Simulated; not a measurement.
Data:

```yaml
crystal:
  lattice:
    - [0.00000, 2.02341, 2.02341]
    - [2.02341, 0.00000, 2.02341]
    - [2.02341, 2.02341, 0.00000]
  atoms:
    - { symbol: Au, position: [0.00000, 0.00000, 0.00000] }
```

The numbers are results of PBEsol with spin-orbit coupling, rigid bands (plane waves, PAW), not measurements. Condition of this run: spin-orbit coupling, in a cell relaxed towards a hydrostatic pressure of 5 GPa (the pressure computed in this run is 3.7 GPa). How the cell was made: cell and atoms relaxed with PBEsol, then loaded as said.

Q: For narrow interconnects the product ρ₀λ of bulk resistivity and mean free path ranks metals, the lower the better. What is it here?

A: 8.2 ×10⁻¹⁶ Ω·m².

Q: And the Drude plasma energy and the root-mean-square Fermi velocity at 300 K?

A: 8.8 eV; 1.3e6 m/s.

A metal at this level (no band gap); rigid bands, thermally averaged at 300 K, both spins. τ is one relaxation time for all states; the product of resistivity and mean free path takes one path for all states instead.
